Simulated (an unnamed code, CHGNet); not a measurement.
For SrTiO3 (I4/mcm, No. 140, 10 atoms in the primitive cell, a and c given for the conventional body-centred cell with twice as many; start mp-4651), the machine-learned potential CHGNet 0.3.0 (trained on PBE and PBE+U data) gives:

* **lattice parameter a**: 5.571 Å
* **c axis length**: 7.901 Å

Question: What does r²SCAN (unnamed code, plane waves, PAW) give for the same quantities?

Answer: 
- lattice constant a: 5.518 Å (drops by 1.0 %)
- lattice parameter c: 7.827 Å (falls by 0.9 %)

Changes are worked out from the printed values.

Unless a cell is named, each level is at its own relaxed cell (CHGNet 0.3.0 12.26, r²SCAN 11.92 Å³/atom).

Caveats: the relaxation could not lower the start's symmetry, so the cell can be a saddle point above a distorted one (CHGNet 0.3.0, r²SCAN). The unnamed code's density-functional and Hartree–Fock values are scalar-relativistic unless marked +SOC, with PAW data made under PBE.

A start named mp-… is a Materials Project structure, which need not be a measured phase.
